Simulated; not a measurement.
Start of a relaxation of (AlAs)4/(InAs)14 zinc blende (111) superlattice on InAs:

```xyz
36
Lattice="4.3750 0.0000 0.0000 -2.1875 3.7889 0.0000 0.0000 0.0000 62.4807" Properties=species:S:1:pos:R:3 pbc="T T T"
Al     0.0000     0.0000     0.0000
As     0.0000     0.0000     2.3402
Al     0.0000     2.5259     3.1202
As     0.0000     2.5259     5.4604
Al     2.1875     1.2630     6.2405
As     2.1875     1.2630     8.5806
Al     0.0000     0.0000     9.3607
As     0.0000     0.0000    11.7009
In     0.0000     2.5259    12.5937
As     0.0000     2.5259    15.2723
In     2.1875     1.2630    16.1651
As     2.1875     1.2630    18.8437
In     0.0000     0.0000    19.7366
As     0.0000     0.0000    22.4151
In     0.0000     2.5259    23.3080
As     0.0000     2.5259    25.9865
In     2.1875     1.2630    26.8794
As     2.1875     1.2630    29.5579
In     0.0000     0.0000    30.4508
As     0.0000     0.0000    33.1294
In     0.0000     2.5259    34.0222
As     0.0000     2.5259    36.7008
In     2.1875     1.2630    37.5936
As     2.1875     1.2630    40.2722
In     0.0000     0.0000    41.1650
As     0.0000     0.0000    43.8436
In     0.0000     2.5259    44.7365
As     0.0000     2.5259    47.4150
In     2.1875     1.2630    48.3079
As     2.1875     1.2630    50.9864
In     0.0000     0.0000    51.8793
As     0.0000     0.0000    54.5579
In     0.0000     2.5259    55.4507
As     0.0000     2.5259    58.1293
In     2.1875     1.2630    59.0221
As     2.1875     1.2630    61.7007
```

These are PBE (plane waves to 420 eV, PAW) values and carry that method's errors. Spin–orbit coupling is left out. Its k-point mesh 9×9×1, Fermi–Dirac width 0.01 eV.

Held fixed: cell quantities a, b, angles; free forces relaxed under 0.02 eV/Å.

Question: What does it relax into, and how much energy is released?

Answer: The energy falls by 0.335 eV, and the end has space group P3m1, which the start had and the run cannot lower.

```xyz
36
Lattice="4.3750 0.0000 0.0000 -2.1875 3.7889 0.0000 0.0000 0.0000 62.7750" Properties=species:S:1:pos:R:3 pbc="T T T"
Al     0.0000     0.0000    -0.1724
As     0.0000     0.0000     2.3146
Al     0.0000     2.5259     3.0244
As     0.0000     2.5259     5.5098
Al     2.1875     1.2630     6.2194
As     2.1875     1.2630     8.7060
Al     0.0000     0.0000     9.4096
As     0.0000     0.0000    11.8827
In     0.0000     2.5259    12.7751
As     0.0000     2.5259    15.4474
In     2.1875     1.2630    16.3388
As     2.1875     1.2630    19.0137
In     0.0000     0.0000    19.9062
As     0.0000     0.0000    22.5829
In     0.0000     2.5259    23.4762
As     0.0000     2.5259    26.1543
In     2.1875     1.2630    27.0482
As     2.1875     1.2630    29.7273
In     0.0000     0.0000    30.6219
As     0.0000     0.0000    33.3017
In     0.0000     2.5259    34.1969
As     0.0000     2.5259    36.8770
In     2.1875     1.2630    37.7727
As     2.1875     1.2630    40.4527
In     0.0000     0.0000    41.3486
As     0.0000     0.0000    44.0279
In     0.0000     2.5259    44.9240
As     0.0000     2.5259    47.6020
In     2.1875     1.2630    48.4981
As     2.1875     1.2630    51.1744
In     0.0000     0.0000    52.0702
As     0.0000     0.0000    54.7448
In     0.0000     2.5259    55.6403
As     0.0000     2.5259    58.3132
In     2.1875     1.2630    59.2123
As     2.1875     1.2630    61.9018
```
